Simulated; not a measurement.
# GaN under load (space group Imm2): band-edge transport data

Consider the following.

```
GaN
1.0
    0.04913     2.30836     2.18194
    2.30836     0.04913     2.18194
    2.35749     2.35749     0.00000
Ga N
1 1
Direct
  0.00306   0.00306   0.99694
  0.24694   0.24694   0.25306
```

The numbers are results of r2SCAN with spin-orbit coupling, rigid bands (plane waves, PAW), not measurements. Condition of this run: uniaxial stress along [110] of -12 GPa (compression positive) (the target of the relaxation). Geometry: cell and atoms relaxed with PBEsol, then loaded as said.

```yaml
band_gap: 1.84 eV
electron conductivity mass (300 K, dilute): 0.174 (x), 0.174 (y), 0.163 (z) mₑ
hole conductivity mass (300 K, dilute): 0.90 (x), 0.90 (y), 0.51 (z) mₑ
effective density of states N_c (300 K): 1.8e18 cm⁻³
effective density of states N_v (300 K): 1.7e19 cm⁻³
density_of_states_mass_electrons: 0.170 mₑ
density_of_states_mass_holes: 0.78 mₑ
Seebeck coefficient, n-type 1e19 cm⁻³, 300 K: -100 μV/K
best n-type power factor at 300 K for τ = 10 fs (best axis; densities from 1e16 to 1e21 cm⁻³ tried, whether or not they can be reached): 1.62 μW/(cm·K²) at 1e19 cm⁻³
Seebeck coefficient, p-type 1e19 cm⁻³, 300 K: 310 μV/K
```

Rigid bands; masses and Seebeck coefficients take one relaxation time τ for all states and one kind of carrier; polarons and phonon drag are left out. The axes x, y and z are the cube axes of the unloaded crystal; the load axis [110] lies midway between x and y.

The crystal is zinc-blende GaN (space group No. 216 when unloaded), stretched along [110], which lowers its symmetry to Imm2. The form stable at room temperature and pressure is wurtzite (space group No. 186).
